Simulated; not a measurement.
Consider SnO (space group P4/nmm, No. 129; a = 3.837 Å, c = 4.759 Å; layered, stacked along the Cartesian z axis). Axes: x, y, z lie along a, b, c of the conventional cell.

Structures relaxed with the program, PBE-D3(BJ), PAW, cutoff 420 eV, no spin-orbit coupling.

Base:

Simulated powder pattern, Cu Kα1, λ = 1.54056 Å (kinematic, ideal powder, no thermal factors, no anomalous dispersion; the 8 strongest lines at most, above 2 %, up to 2θ = 90°):

```tsv
2θ (°)	I/Imax (%)	hkl
29.89	100	(101)
32.99	28	(110)
37.78	9.8	(002)
47.34	18	(200)
51.01	28	(112)
57.00	31	(211)
63.40	11	(103)
82.80	10	(213)
```

Now apply this change: the cell is compressed by 1.20 % along x with no lateral relaxation, atoms relaxed at fixed cell.

After the change:

Simulated powder pattern, Cu Kα1, λ = 1.54056 Å (kinematic, ideal powder, no thermal factors, no anomalous dispersion; the 8 strongest lines at most, above 2 %, up to 2θ = 90°):

```csv
2θ (°),I/Imax (%),hkl
29.89,100,(011)
30.11,99,(101)
33.19,56,(110)
37.78,20,(002)
47.34,18,(020)
51.15,55,(112)
57.14,31,(121)
57.54,30,(211)
```

The indices refer to the base's conventional cell; one index is shown for lines that coincide. The space group is now Pmmn (No. 59).

The cells carry an imposed strain or load. Whether these cells are dynamically stable was not tested. The final runs are not spin-polarised.
